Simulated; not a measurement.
Consider this model of amorphous Si₃₀N₄₅Ta₃.

```yaml
crystal:
  lattice:
    - [9.42511, -0.41548, 0.13159]
    - [-0.41548, 9.62256, -0.06531]
    - [0.13159, -0.06531, 9.79215]
  atoms:
    - { symbol: Si, position: [0.86331, 0.85037, 0.18991] }
    - { symbol: Si, position: [0.14432, 0.89552, 0.06808] }
    - { symbol: Si, position: [0.40058, 0.05126, 0.24982] }
    - { symbol: Si, position: [0.69186, 0.62605, 0.67966] }
    - { symbol: Si, position: [0.32908, 0.29357, 0.88697] }
    - { symbol: Si, position: [0.60470, 0.29930, 0.69248] }
    - { symbol: Si, position: [0.23481, 0.86285, 0.49812] }
    - { symbol: Si, position: [0.24877, 0.56832, 0.36071] }
    - { symbol: Si, position: [0.61762, 0.34105, 0.99359] }
    - { symbol: Si, position: [0.47418, 0.68926, 0.49630] }
    - { symbol: Si, position: [0.89312, 0.82257, 0.50365] }
    - { symbol: Si, position: [0.62408, 0.87073, 0.36631] }
    - { symbol: Si, position: [0.94094, 0.53918, 0.23103] }
    - { symbol: Si, position: [0.42443, 0.04187, 0.95988] }
    - { symbol: Si, position: [0.87826, 0.46055, 0.77554] }
    - { symbol: Si, position: [0.90665, 0.29131, 0.02613] }
    - { symbol: Si, position: [0.35111, 0.66017, 0.06060] }
    - { symbol: Si, position: [0.36762, 0.27648, 0.46108] }
    - { symbol: Si, position: [0.10937, 0.08510, 0.86107] }
    - { symbol: Si, position: [0.12578, 0.30135, 0.64211] }
    - { symbol: Si, position: [0.89323, 0.25380, 0.31312] }
    - { symbol: Si, position: [0.11540, 0.59670, 0.95234] }
    - { symbol: Si, position: [0.92230, 0.79699, 0.81388] }
    - { symbol: Si, position: [0.14224, 0.30688, 0.11160] }
    - { symbol: Si, position: [0.63009, 0.61988, 0.18175] }
    - { symbol: Si, position: [0.63090, 0.82262, 0.94470] }
    - { symbol: Si, position: [0.41005, 0.39539, 0.21696] }
    - { symbol: Si, position: [0.39153, 0.51337, 0.76849] }
    - { symbol: Si, position: [0.92986, 0.50985, 0.48844] }
    - { symbol: Si, position: [0.67980, 0.07197, 0.12532] }
    - { symbol: N, position: [0.32031, 0.55278, 0.19685] }
    - { symbol: N, position: [0.03623, 0.16158, 0.72726] }
    - { symbol: N, position: [0.31709, 0.98582, 0.09674] }
    - { symbol: N, position: [0.51312, 0.92364, 0.86292] }
    - { symbol: N, position: [0.75122, 0.91904, 0.06061] }
    - { symbol: N, position: [0.83573, 0.65271, 0.55263] }
    - { symbol: N, position: [0.19505, 0.22010, 0.50498] }
    - { symbol: N, position: [0.29646, 0.70161, 0.47353] }
    - { symbol: N, position: [0.98171, 0.62061, 0.83760] }
    - { symbol: N, position: [0.82564, 0.66139, 0.17103] }
    - { symbol: N, position: [0.80418, 0.87600, 0.36020] }
    - { symbol: N, position: [0.72064, 0.45285, 0.68772] }
    - { symbol: N, position: [0.31327, 0.32419, 0.06035] }
    - { symbol: N, position: [0.53336, 0.70991, 0.05725] }
    - { symbol: N, position: [0.06273, 0.57584, 0.36376] }
    - { symbol: N, position: [0.06141, 0.88369, 0.46764] }
    - { symbol: N, position: [0.05623, 0.20973, 0.98085] }
    - { symbol: N, position: [0.57297, 0.00161, 0.26100] }
    - { symbol: N, position: [0.37046, 0.44868, 0.40907] }
    - { symbol: N, position: [0.25977, 0.37717, 0.74530] }
    - { symbol: N, position: [0.84382, 0.41928, 0.34960] }
    - { symbol: N, position: [0.69082, 0.15409, 0.71909] }
    - { symbol: N, position: [0.02687, 0.45274, 0.08222] }
    - { symbol: N, position: [0.56554, 0.16023, 0.02300] }
    - { symbol: N, position: [0.79757, 0.36524, 0.92077] }
    - { symbol: N, position: [0.05399, 0.91296, 0.90112] }
    - { symbol: N, position: [0.50469, 0.37057, 0.84731] }
    - { symbol: N, position: [0.29684, 0.92805, 0.64762] }
    - { symbol: N, position: [0.40212, 0.22586, 0.28973] }
    - { symbol: N, position: [0.30123, 0.58953, 0.90117] }
    - { symbol: N, position: [0.73465, 0.73052, 0.82790] }
    - { symbol: N, position: [0.58394, 0.44295, 0.13987] }
    - { symbol: N, position: [0.28925, 0.98158, 0.37241] }
    - { symbol: N, position: [0.30294, 0.11751, 0.85640] }
    - { symbol: N, position: [0.50518, 0.60777, 0.65264] }
    - { symbol: N, position: [0.89726, 0.14170, 0.44696] }
    - { symbol: N, position: [0.57061, 0.69037, 0.33859] }
    - { symbol: N, position: [0.02696, 0.94110, 0.18937] }
    - { symbol: N, position: [0.55657, 0.86687, 0.53203] }
    - { symbol: N, position: [0.48196, 0.22035, 0.58228] }
    - { symbol: N, position: [0.17680, 0.72534, 0.06636] }
    - { symbol: N, position: [0.88169, 0.89992, 0.67029] }
    - { symbol: N, position: [0.98826, 0.41511, 0.62899] }
    - { symbol: N, position: [0.80725, 0.20777, 0.15928] }
    - { symbol: N, position: [0.07125, 0.24784, 0.26055] }
    - { symbol: Ta, position: [0.47877, 0.00388, 0.66506] }
    - { symbol: Ta, position: [0.10708, 0.07116, 0.36832] }
    - { symbol: Ta, position: [0.86160, 0.09536, 0.63642] }
```

Methods: PBE, scalar-relativistic without spin-orbit coupling; r2SCAN, scalar-relativistic without spin-orbit coupling; HSE06, scalar-relativistic without spin-orbit coupling. Neutral PBE cell, which sets geometry, pressure and energy: sampling: a 2×2×2 Γ-centred mesh; Fermi-Dirac width 0.02 eV; no spin polarisation. Exact exchange is cut at the faces of this 9 Å cell, which leaves hybrid gaps a finite-size error.

The cell was made by melting and quenching with the CHGNet potential and then relaxed with DFT. N atoms were pushed apart under 1.9 Å during the dynamics, to hinder bonds among them. The hot cell started wider than the set density and was brought back towards it in steps. It is the lowest in DFT energy of 2 quenches. It is a model cell: composition and starting density were chosen by hand, and all elements were melted together. No dispersion term was used. Its density started from a set value of 3.78 and ended at 3.78 g/cm³. The simulated quench (nominally 380 K/ps over its main leg) is rapid and tends to freeze in more defects than a deposited or slowly cooled glass has. A cell of this size samples the disorder only roughly. The volume was held where the preparation left it and the shape relaxed.

Give the pressure, the energy against reference phases and the spacing of the highest filled and lowest empty levels.


```yaml
Pressure on a 2×2×2 Γ-centred mesh: -1.42 GPa
Largest force and stress component on that mesh (the relaxation ran on the zone centre alone): 0.16 eV/Å and 1.5 GPa
Energy relative to beta Si3N4 + Ta3N5 (Cmcm) (lowest mix at this level among the phases computed, not always the ambient ones): 0.324 eV/atom
Level gap on a 2×2×2 Γ-centred mesh (PBE): 2.06 eV
Level gap at the zone centre (PBE): 2.09 eV
Level gap at the zone centre (r2SCAN): 2.43 eV
Level gap at the zone centre (HSE06): 3.28 eV
Distance between the nearest levels spread over more than a fifth of the atoms or a third of the atoms of their main element (six at least) (PBE, zone centre): 2.44 eV
```

At PBE and the zone centre, how localised are the states just below and above the Fermi level (participation number: the atoms over which a state spreads)?

The highest filled state is spread over 12.8 atoms' worth, largest on N37, with weights by element (charge in smoothed Voronoi cells) N 0.90, Si 0.08, Ta 0.02. The lowest empty state is spread over 13.9 atoms' worth, largest on Ta77, with weights by element (charge in smoothed Voronoi cells) N 0.43, Ta 0.30, Si 0.27.

At PBE the highest filled and the lowest empty level both fall somewhat short of the spread asked of spread-out levels (a fifth of all atoms or a third of the N atoms), and the nearest levels that reach it lie 2.4 eV apart at the zone centre.

Bonds are counted up to Si-Si 2.60 Å, Si-N 2.14 Å, Si-Ta 2.78 Å, N-N 1.70 Å, N-Ta 2.65 Å, Ta-Ta 3.12 Å. Two cations that share two anions don't count as bonded, nor two that share one unless they lie closer than Si-Si 2.38 Å, Si-Ta 2.71 Å, Ta-Ta 3.04 Å.

Added carriers, by PBE, scalar-relativistic without spin-orbit coupling on the zone centre alone. Charged cells keep the cell fixed and stand in a uniform background, with no image correction, at a width of 0.01 eV; where the count is odd the moment is locked at 1 μB, unless the neutral cell bore moments. Each starts from the undistorted neutral geometry alone. PBE's self-interaction favours spread-out carriers, so it can miss traps that a hybrid finds.

What happens at PBE when the cell takes an extra electron and the atoms relax?

Relaxation lowers the charged cell by 0.41 eV. The largest moves are Si15 0.19 Å, N73 0.15 Å, N55 0.14 Å, N42 0.12 Å. The level that holds the added charge spreads over 8.8 atoms' worth, most on Si15 (weight 0.29): a partly localised carrier. No bond crosses its cut-off with a change of over 0.15 Å (metal-metal contacts aside). Made neutral again at that geometry, the cell lies +0.80 eV from the neutral start.

What happens at PBE when the cell takes a hole and the atoms relax?

Relaxation lowers the charged cell by 0.13 eV. The largest moves are Ta77 0.11 Å, N72 0.09 Å, N61 0.08 Å, Si11 0.07 Å. The level that was emptied spreads over 6.9 atoms' worth, most on N46 (weight 0.31): a partly localised carrier. No bond crosses its cut-off with a change of over 0.15 Å (metal-metal contacts aside). Made neutral again at that geometry, the cell lies +0.32 eV from the neutral start.

A PBE run started with 1 μB on atoms that lack a bond or may hold spare charge lost its moments; other starts weren't tried.
